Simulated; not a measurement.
A stack in vacuum: Mg-slab (2×2) on WTe2 (√3×√3), started at parallel, no shift (WTe2 trigonal-prismatic (1H), a metastable form; with Te of the lower layer towards Mg of the upper; layers strained to one cell); the local minimum reached from a spacing of 3.0 Å, and another start can end elsewhere.

Level of theory: PBE+D3(BJ) (plane waves to 420 eV, PAW). Scalar-relativistic, without spin–orbit coupling; with elements this heavy it can move edges by tenths of an eV. Its k-point mesh 6×6×1, Fermi–Dirac width 0.05 eV. A dipole correction is on.

Predict its spacing, binding and band alignment.


```
Item                                                                                                                        Value
---------------------------------------------------------------------------------------------------------------  ----------------
gap between facing atomic planes                                                                                           3.02 Å
step of the vacuum level across the stack (top less bottom)                                                              -0.06 eV
in-plane strain of Mg-slab against the same thin slab relaxed alone                                                        -1.6 %
interaction energy of the frozen layers                                                                              -38.6 meV/Å²
interaction energy without the D3 term at this geometry                                                               -3.4 meV/Å²
work functions of the lower and upper faces                                                                      3.87 and 3.81 eV
electron and hole barriers of WTe2, by shifting the isolated sheet's edges rigidly with the potential inside it  0.41 and 0.80 eV
work function of the free Mg-slab face                                                                                    3.69 eV
electron barrier by the Schottky–Mott rule, from the layers frozen as in the stack                                        0.27 eV
```
